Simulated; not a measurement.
Band offset of GaP/GaAs (110) on GaAs by the potential line-up, from a (110) superlattice of 7 layers of GaP and 7 of GaAs (both in the zinc blende type), in-plane lattice that of GaAs; the cell holds Ga14P7As7; the substrate's cell, relaxed on its own mesh, departs from cubic by 0.1 %. Offsets are the edge of GaAs less that of GaP.

Levels used, each named beside its values: PBE (plane waves to 420 eV, PAW); r2SCAN (plane waves to 500 eV, PAW); HSE06 (plane waves to 420 eV, PAW). Geometries and values that name no level are of the first. Scalar-relativistic, without spin–orbit coupling; PBE gaps are too small against experiment. Its k-point mesh 8×6×1, Fermi–Dirac width 0.01 eV. HSE06 ran on meshes of its own (5×4×5); its edges and gaps are taken over the mesh and over extra points off it, mostly where PBE has its edges.

```tsv
quantity (eV)	GaP (bulk, strained in-plane to GaAs)	GaAs (bulk)
valence edge over the bulk's mean potential (HSE06)	2.612	1.198
conduction edge over the same (HSE06)	4.171	2.193
```

In the superlattice the mean electrostatic potential energy in GaAs lies +1.617 eV against that in GaP (PBE).

Task: Work out the offsets.

Result: Valence: 1.198 − (2.612) + (+1.617) = +0.20 eV. Conduction: 2.193 − (4.171) + (+1.617) = -0.36 eV.
